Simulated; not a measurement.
Start of a relaxation of GaAs/GaAs0.375P0.625 zinc blende (001) superlattice on GaAs (the alloy is one fixed pattern in a 16-atom cell, repeated, and so ordered):

```xyz
96
Lattice="8.1283 0.0000 0.0000 0.0000 8.1283 0.0000 0.0000 0.0000 33.6867" Properties=species:S:1:pos:R:3 pbc="T T T"
Ga     0.0000     0.0000     0.0000
Ga     0.0000     4.0642     0.0000
Ga     4.0642     0.0000     0.0000
Ga     4.0642     4.0642     0.0000
As     2.0321     0.0000     1.4354
As     2.0321     4.0642     1.4354
As     6.0963     0.0000     1.4354
As     6.0963     4.0642     1.4354
Ga     2.0321     2.0321     2.8709
Ga     2.0321     6.0963     2.8709
Ga     6.0963     2.0321     2.8709
Ga     6.0963     6.0963     2.8709
As     0.0000     2.0321     4.3063
As     0.0000     6.0963     4.3063
As     4.0642     2.0321     4.3063
As     4.0642     6.0963     4.3063
Ga     0.0000     0.0000     5.7418
Ga     0.0000     4.0642     5.7418
Ga     4.0642     0.0000     5.7418
Ga     4.0642     4.0642     5.7418
As     2.0321     0.0000     7.1772
As     2.0321     4.0642     7.1772
As     6.0963     0.0000     7.1772
As     6.0963     4.0642     7.1772
Ga     2.0321     2.0321     8.6126
Ga     2.0321     6.0963     8.6126
Ga     6.0963     2.0321     8.6126
Ga     6.0963     6.0963     8.6126
As     0.0000     2.0321    10.0481
As     0.0000     6.0963    10.0481
As     4.0642     2.0321    10.0481
As     4.0642     6.0963    10.0481
Ga     0.0000     0.0000    11.4835
Ga     0.0000     4.0642    11.4835
Ga     4.0642     0.0000    11.4835
Ga     4.0642     4.0642    11.4835
As     2.0321     0.0000    12.9190
As     2.0321     4.0642    12.9190
As     6.0963     0.0000    12.9190
As     6.0963     4.0642    12.9190
Ga     2.0321     2.0321    14.3544
Ga     2.0321     6.0963    14.3544
Ga     6.0963     2.0321    14.3544
Ga     6.0963     6.0963    14.3544
As     0.0000     2.0321    15.7898
As     0.0000     6.0963    15.7898
As     4.0642     2.0321    15.7898
As     4.0642     6.0963    15.7898
Ga     0.0000     0.0000    17.2253
Ga     0.0000     4.0642    17.2253
Ga     4.0642     0.0000    17.2253
Ga     4.0642     4.0642    17.2253
As     2.0321     0.0000    18.5971
As     2.0321     4.0642    18.5971
As     6.0963     0.0000    18.5971
P      6.0963     4.0642    18.5971
Ga     2.0321     2.0321    19.9688
Ga     2.0321     6.0963    19.9688
Ga     6.0963     2.0321    19.9688
Ga     6.0963     6.0963    19.9688
P      0.0000     2.0321    21.3406
P      0.0000     6.0963    21.3406
P      4.0642     2.0321    21.3406
P      4.0642     6.0963    21.3406
Ga     0.0000     0.0000    22.7124
Ga     0.0000     4.0642    22.7124
Ga     4.0642     0.0000    22.7124
Ga     4.0642     4.0642    22.7124
As     2.0321     0.0000    24.0842
As     2.0321     4.0642    24.0842
As     6.0963     0.0000    24.0842
P      6.0963     4.0642    24.0842
Ga     2.0321     2.0321    25.4560
Ga     2.0321     6.0963    25.4560
Ga     6.0963     2.0321    25.4560
Ga     6.0963     6.0963    25.4560
P      0.0000     2.0321    26.8278
P      0.0000     6.0963    26.8278
P      4.0642     2.0321    26.8278
P      4.0642     6.0963    26.8278
Ga     0.0000     0.0000    28.1995
Ga     0.0000     4.0642    28.1995
Ga     4.0642     0.0000    28.1995
Ga     4.0642     4.0642    28.1995
As     2.0321     0.0000    29.5713
As     2.0321     4.0642    29.5713
As     6.0963     0.0000    29.5713
P      6.0963     4.0642    29.5713
Ga     2.0321     2.0321    30.9431
Ga     2.0321     6.0963    30.9431
Ga     6.0963     2.0321    30.9431
Ga     6.0963     6.0963    30.9431
P      0.0000     2.0321    32.3149
P      0.0000     6.0963    32.3149
P      4.0642     2.0321    32.3149
P      4.0642     6.0963    32.3149
```

Method: PBE (plane waves to 420 eV, PAW). Spin–orbit coupling is left out. Its k-point mesh 4×4×1, Fermi–Dirac width 0.01 eV.

Held fixed: cell quantities a, b, angles; free forces relaxed under 0.025 eV/Å.

What does it relax into, and how much energy is released?

The energy falls by 0.418 eV, and the end has space group Pmm2, which the start had and the run cannot lower.

```xyz
96
Lattice="8.1283 0.0000 0.0000 0.0000 8.1283 0.0000 0.0000 0.0000 33.6110" Properties=species:S:1:pos:R:3 pbc="T T T"
Ga    -0.0099     0.0000    -0.0399
Ga    -0.0001     4.0642    -0.0251
Ga     4.0740     0.0000    -0.0399
Ga     4.0643     4.0642    -0.0251
As     2.0321     0.0000     1.3857
As     2.0321     4.0642     1.4050
As     6.0963     0.0000     1.4047
As     6.0963     4.0642     1.4068
Ga     2.0321     2.0294     2.8298
Ga     2.0321     6.0990     2.8298
Ga     6.0963     2.0309     2.8349
Ga     6.0963     6.0974     2.8349
As     0.0010     2.0305     4.2675
As     0.0010     6.0978     4.2675
As     4.0632     2.0305     4.2675
As     4.0632     6.0978     4.2675
Ga     0.0004     0.0000     5.7032
Ga     0.0010     4.0642     5.7017
Ga     4.0638     0.0000     5.7032
Ga     4.0632     4.0642     5.7017
As     2.0321     0.0000     7.1374
As     2.0321     4.0642     7.1375
As     6.0963     0.0000     7.1375
As     6.0963     4.0642     7.1376
Ga     2.0321     2.0317     8.5718
Ga     2.0321     6.0967     8.5718
Ga     6.0963     2.0310     8.5736
Ga     6.0963     6.0973     8.5736
As     0.0017     2.0310    10.0078
As     0.0017     6.0974    10.0078
As     4.0625     2.0310    10.0078
As     4.0625     6.0974    10.0078
Ga     0.0032     0.0000    11.4458
Ga     0.0014     4.0642    11.4402
Ga     4.0610     0.0000    11.4458
Ga     4.0628     4.0642    11.4402
As     2.0321     0.0000    12.8943
As     2.0321     4.0642    12.8741
As     6.0963     0.0000    12.8732
As     6.0963     4.0642    12.8714
Ga     2.0321     2.0429    14.3215
Ga     2.0321     6.0855    14.3215
Ga     6.0963     2.0319    14.3050
Ga     6.0963     6.0965    14.3050
As    -0.0082     2.0414    15.7477
As    -0.0082     6.0869    15.7477
As     4.0723     2.0414    15.7477
As     4.0723     6.0869    15.7477
Ga    -0.0003     0.0000    17.1627
Ga    -0.0480     4.0642    17.2016
Ga     4.0645     0.0000    17.1627
Ga     4.1122     4.0642    17.2016
As     2.0321     0.0000    18.6005
As     2.0321     4.0642    18.5824
As     6.0963     0.0000    18.5817
P      6.0963     4.0642    18.5834
Ga     2.0321     2.0447    20.0200
Ga     2.0321     6.0836    20.0200
Ga     6.0963     2.0781    19.9661
Ga     6.0963     6.0503    19.9661
P     -0.0164     2.0489    21.3214
P     -0.0164     6.0795    21.3214
P      4.0805     2.0489    21.3214
P      4.0805     6.0795    21.3214
Ga    -0.0109     0.0000    22.6245
Ga    -0.0465     4.0642    22.6757
Ga     4.0751     0.0000    22.6245
Ga     4.1106     4.0642    22.6757
As     2.0321     0.0000    24.0537
As     2.0321     4.0642    24.0529
As     6.0963     0.0000    24.0535
P      6.0963     4.0642    24.0534
Ga     2.0321     2.0432    25.4821
Ga     2.0321     6.0852    25.4821
Ga     6.0963     2.0785    25.4308
Ga     6.0963     6.0499    25.4308
P     -0.0169     2.0485    26.7852
P     -0.0169     6.0798    26.7852
P      4.0811     2.0485    26.7852
P      4.0811     6.0798    26.7852
Ga    -0.0128     0.0000    28.0871
Ga    -0.0469     4.0642    28.1410
Ga     4.0769     0.0000    28.0871
Ga     4.1110     4.0642    28.1410
As     2.0321     0.0000    29.5035
As     2.0321     4.0642    29.5202
As     6.0963     0.0000    29.5214
P      6.0963     4.0642    29.5228
Ga     2.0321     2.0334    30.9378
Ga     2.0321     6.0949    30.9378
Ga     6.0963     2.0776    30.9024
Ga     6.0963     6.0507    30.9024
P     -0.0077     2.0401    32.2498
P     -0.0077     6.0882    32.2498
P      4.0719     2.0401    32.2498
P      4.0719     6.0882    32.2498
```
